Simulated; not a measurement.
## ZnS: Se on a S site

Consider a 16-atom supercell of ZnS in the zinc blende structure (space group F-43m, No. 216; a = 5.443 Å) at its relaxed geometry.

Now apply this change: one S atom is replaced by Se, atoms relaxed at fixed cell, starting from a slightly rattled geometry.

Method: plane-wave PAW DFT at the PBE level (unnamed code 420 eV), spin-orbit coupling left out. Γ-centred 4×4×4 mesh, Fermi–Dirac width 0.01 eV.

```csv
quantity,base,changed,shift
pressure,0.0 GPa,1.4 GPa,+1.4 GPa
largest displacement of a host atom from its site in the perfect cell,–,0.07 Å,–
```

The cell is small, so the values are those of an ordered compound at a high defect concentration; dilute-limit values will differ. Seeded moments were not kept for Se on a S site. The defect cell is spin-polarised and ends with 0.0 μB.
